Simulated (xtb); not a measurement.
xtb 6.7.1, GFN2-xTB: Mo(NMe)(F)2(NMe2)2 (C[N]=[Mo]([F])([F])([N](C)C)[N](C)C), 26 atoms. The geometry is a generated start, not checked to be a minimum at this level.

| Property | Value |
|---|---|
| run flags | --grad |
| method | GFN2-xTB |
| --acc | 1 (default) |
| --etemp (K) | 300 (default) |
| basis functions | 65 |
| valence electrons | 70 |

```xyz
26

Mo    -0.8408     0.6453     0.0940
N     -1.1306    -0.3039    -1.3172
C     -1.5650    -1.0016    -2.4520
H     -0.8183    -1.7323    -2.7889
H     -2.4959    -1.5367    -2.2294
H     -1.7637    -0.3040    -3.2755
F     -0.8115     1.7258     1.6068
F     -2.3666     1.7281    -0.2024
N     -0.4796    -0.8467     1.2696
C     -0.5388    -0.8312     2.7262
C     -0.2562    -2.2251     0.8557
H     -1.3178    -1.5172     3.0879
H      0.4218    -1.1554     3.1531
H     -0.7617     0.1698     3.0949
H      0.6506    -2.6179     1.3385
H     -1.0996    -2.8679     1.1488
H     -0.1238    -2.2728    -0.2251
N      0.8913     1.3217    -0.4293
C      1.8053     2.0100     0.4703
C      1.4922     1.2697    -1.7497
H      2.7676     1.4786     0.5156
H      1.9989     3.0324     0.1179
H      1.3878     2.0584     1.4744
H      1.6709     2.2826    -2.1358
H      2.4581     0.7448    -1.7148
H      0.8256     0.7454    -2.4337
```

Charge 0 and multiplicity 1 are set for this test and not shown to be the ground state.

One run each on 1 thread. Values of broydamp tried: 0.02, 0.05, 0.1, 0.2, 0.4 (default), 0.6, 0.8, 1.

### Question
Predict the course of the SCC iterations along this series.

### Answer
Fewest SCC iterations, within one of each other: 0.1 with 16, 0.2 with 16, 0.4 (default) with 17, 0.6 with 17. The count rises to 25 at 0.02. All converge to one solution.

```csv
broydamp,SCC iterations,end
0.02,25,same solution
0.05,20,same solution
0.1,16,same solution
0.2,16,same solution
0.4 (default),17,same solution
0.6,17,same solution
0.8,19,same solution
1,19,same solution
```
